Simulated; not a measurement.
We consider CsCl-type NiAl, described by PBEsol (PAW).

Settings: plane-wave cutoff 520 eV, 22×22×22 k mesh, Fermi–Dirac smearing of 0.072 eV (set automatically), no spin polarisation, scalar-relativistic PAW data made under PBE.

Computed at the level's own relaxed cell.

Hill averages of the elastic tensor: K = 173.1 GPa, G = 79.7 GPa. Volume 11.725 Å³/atom, mean atomic mass 42.837 u.

Question: Work out the density, the sound velocities of a polycrystal and the elastic Debye temperature, and Pugh's ratio at this level.

Answer: ρ = 1.66054 × 42.837/11.725 = 6.067 g/cm³. v_l = √[(K + 4G/3)/ρ] = 6.786 km/s and v_t = √(G/ρ) = 3.624 km/s. The mean follows from 3/v_m³ = 1/v_l³ + 2/v_t³: v_m = 4.048 km/s. Θ_D = (ħ/k_B) v_m (6π²/V)^(1/3) = 76.38 K Å s/km × 4.048 × 1.7157 Å⁻¹ = 530 K, counting all atoms of the cell. K/G = 2.17, to be set beside Pugh's rough bound of 1.75 between brittle and ductile metals.

The program is a code for electronic structure.
